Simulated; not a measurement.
**The (112) surface of diamond, from a spin-polarised start, 1 pair of surface atoms bonded, H on both atoms of one pair (paired C at depth 0.0 Å) alone (bottom of the slab: built like the top, H on every dangling bond, free)**

Method: PBE (plane waves to 420 eV, PAW).

Slab: 64 atoms, 11.5 Å thick at the start with caps and adatoms (thin: gaps and levels are the slab's own); k 5x4x1, smearing 0.025 eV, dipole-corrected; 8 atoms held, the rest relaxed; no symmetry held; spin-polarised from one start with parallel moments (other orders not tried); orders that need a larger cell were not tried, no spin-orbit, no U. In PBE it lies 0.04 eV a 1x1 cell over the lowest computed structure of the same composition (the same build without the spin-polarised start), so the state given here is not the ground state.

- energy released by relaxation = 2.86 eV
- magnetic moment of the cell = 4.00 μB
- cost = about 30 core-minutes (a rough figure)
